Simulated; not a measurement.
The reference is InAs in the zinc blende structure (space group F-43m, No. 216; a = 6.186 Å). Axes: x, y, z lie along the cube axes.

Calculations: plane-wave PAW DFT at the PBE level (unnamed code 420 eV), spin-orbit coupling left out.

For the base:

```
Item        Value
--------  -------
Pressure  0.0 GPa
```

Modification: compressive biaxial strain of 1.25 % in the plane normal to [111], as in epitaxy on a mismatched substrate; the out-of-plane cell vector and the atoms relax.

Predict the new energy relative to the base and pressure.

The energy grows by 3.1 meV/atom; the pressure (mean of the normal stresses, compression positive) goes from zero to 0.9 GPa.

Stability against distortions was not tested. All final runs are without spin polarisation.
